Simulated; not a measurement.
System: interstitial Cu in corundum (charge state +1). The step: one Cu atom jumps by itself; the atom moves 3.52 Å along (0.33, 0.66, 0.17) of the unit cell; the moving atom starts with neighbours 2 Al at 2.21; 6 O at 2.09 Å and ends with 2 Al at 2.21; 6 O at 2.09 Å. DFT values are from the program (plane-wave PAW, 420 eV unless said) in a cell of 120 host sites, spin-restricted, static, with no finite-size correction. The charge state is imposed; whether it is stable for some Fermi level was not computed. Sites that were not tried may lie lower. For the PBE band: the saddle point's order was not checked.

```
Level                                                                      Forward barrier (eV)  Cost of the band or of the saddle's single point
-------------------------------------------------------------------------  --------------------  ------------------------------------------------
CHGNet universal potential (has no charge state), its own band                             1.96                                                 -
PBE, the Γ point alone, band relaxed                                                       2.30            about 25 core-minutes (a rough figure)
PBE, a 2×2×2 k-point mesh shifted by half a step along c, same geometries                  2.32             about 4 core-minutes (a rough figure)
r2SCAN at 500 eV, the Γ point alone, same geometries                                 (withheld)           about 100 core-seconds (a rough figure)
```

Q: Fill in the missing entries.

A: 
- r2SCAN at 500 eV, the Γ point alone, same geometries, Forward barrier (eV): 2.29

The program is a code for electronic structure.
